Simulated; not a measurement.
The reference is Mg2Ge in the anti-fluorite structure (space group Fm-3m, No. 225).

```
CELL_PARAMETERS angstrom
      0.00000     3.21062     3.21062
      3.21062     0.00000     3.21062
      3.21062     3.21062     0.00000
ATOMIC_POSITIONS crystal
  Mg 0.25000 0.25000 0.25000
  Mg 0.75000 0.75000 0.75000
  Ge 0.00000 0.00000 0.00000
```

Cartesian axes are those of the cell as printed.

The values are results of PBE, spin-orbit coupling left out, not measurements.

One thing is altered: every lattice vector is shortened by 2.50 %; the atoms relax in the strained cell.

**Question.** Predict the stress tensor and what it implies for the stiffness.

**Answer.** Stress of the strained cell less that of the base (GPa, compression positive):
```
   4.42    0.00    0.00
   0.00    4.42    0.00
   0.00    0.00    4.42
```

Then B = −ΔP/(ΔV/V₀) with ΔV/V₀ = -0.0731 gives secant stiffness values (nonlinear terms included at this strain): B ≈ 60 GPa.

As a check, the harmonic strain energy −½ V₀ Δσ:ε is 23 meV/atom; the computed energy rise is 21 meV/atom.

Stability against distortions was not tested.
